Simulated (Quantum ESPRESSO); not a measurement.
A self-consistent single point of ZrC (I4mm, 2 atoms in the cell) with Quantum ESPRESSO.

Computed with PBE, PseudoDojo standard norm-conserving (PBE) pseudopotentials (plane waves; Quantum ESPRESSO).

The change in words: lattice scaled by 0.98; K_POINTS: automatic 8 8 8 0 0 0 → automatic 14 14 14 0 0 0. Reference geometry:
```xyz
2
Lattice="0.0000 2.3571 2.3571 2.3571 0.0000 2.3571 2.3571 2.3571 0.0000" Properties=species:S:1:pos:R:3 pbc="T T T"
Zr     0.0000     0.0000     0.0500
C      2.3571     2.3571     2.3571
```

Reference input (self-consistent single point, DFT, PBE, plane waves, PseudoDojo standard norm-conserving (PBE) pseudopotentials): ecutwfc = 85 Ry; occupations = smearing; smearing = fd; degauss = 0.0073499 Ry; potentials = {Zr: Zr.upf, C: C.upf}; K_POINTS = automatic 8 8 8 0 0 0; conv_thr = 1e-10 Ry. This run's input differs from it in these lines:

```diff
@@ -24,10 +24,10 @@
 ATOMIC_POSITIONS angstrom
-Zr    0.0000000000    0.0000000000    0.0499977446
-C     2.3570500000    2.3570500000    2.3570500000
+Zr    0.0000000000    0.0000000000    0.0489977897
+C     2.3099090000    2.3099090000    2.3099090000
 K_POINTS automatic
-8 8 8  0 0 0
+14 14 14  0 0 0
 CELL_PARAMETERS angstrom
-   0.0000000000     2.3570500000     2.3570500000
-   2.3570500000     0.0000000000     2.3570500000
-   2.3570500000     2.3570500000     0.0000000000
+   0.0000000000     2.3099090000     2.3099090000
+   2.3099090000     0.0000000000     2.3099090000
+   2.3099090000     2.3099090000     0.0000000000
```

The program printed (abridged):

```
     Self-consistent Calculation

     iteration #  1     ecut=    85.00 Ry     beta= 0.70

     total energy              =    -113.09742110 Ry
     estimated scf accuracy    <       0.59991072 Ry

     iteration #  2     ecut=    85.00 Ry     beta= 0.70

     total energy              =    -113.22906880 Ry
     estimated scf accuracy    <       1.10973140 Ry

     iteration #  3     ecut=    85.00 Ry     beta= 0.70

     total energy              =    -113.40570540 Ry
     estimated scf accuracy    <       0.00982202 Ry

   [... 7 blocks of this kind left out ...]

     iteration # 11     ecut=    85.00 Ry     beta= 0.70

     total energy              =    -113.41105364 Ry
     estimated scf accuracy    <          4.6E-09 Ry

     iteration # 12     ecut=    85.00 Ry     beta= 0.70
     End of self-consistent calculation

     Number of k-points >= 100: set verbosity='high' to print the bands.

     the Fermi energy is    15.8951 ev

!    total energy              =    -113.41105364 Ry
     estimated scf accuracy    <          1.1E-12 Ry
     smearing contrib. (-TS)   =      -0.00071672 Ry
     internal energy E=F+TS    =    -113.41033691 Ry

     convergence has been achieved in  12 iterations

     Forces acting on atoms (cartesian axes, Ry/au):

     atom    1 type  1   force =     0.00000000    0.00000000   -0.01644673
     atom    2 type  2   force =     0.00000000    0.00000000    0.01644673

     Total force =     0.023259     Total SCF correction =     0.000000

          total   stress  (Ry/bohr**3)                   (kbar)     P=      146.44
   0.00097670  -0.00000000   0.00000000          143.68       -0.00        0.00
  -0.00000000   0.00097670   0.00000000           -0.00      143.68        0.00
  -0.00000000   0.00000000   0.00103297           -0.00        0.00      151.95

   JOB DONE.
```

The run converged in 12 iterations. Against the reference run the free energy rises by 31.3 meV/atom, the pressure goes from -0.43 to 14.64 GPa and the largest force goes from 0.342 to 0.423 eV/Å.

The starting cell has typed, rounded lattice constants, without a prior relaxation at this level. Its lattice was rescaled by up to half a per cent. One atom was moved a little off its site on purpose. For this run, on top of that: lattice scaled by 0.98. With a pressure of about 15 GPa the cell is away from its equilibrium volume at this level.

Cost on one core of a shared machine: roughly 60 s.
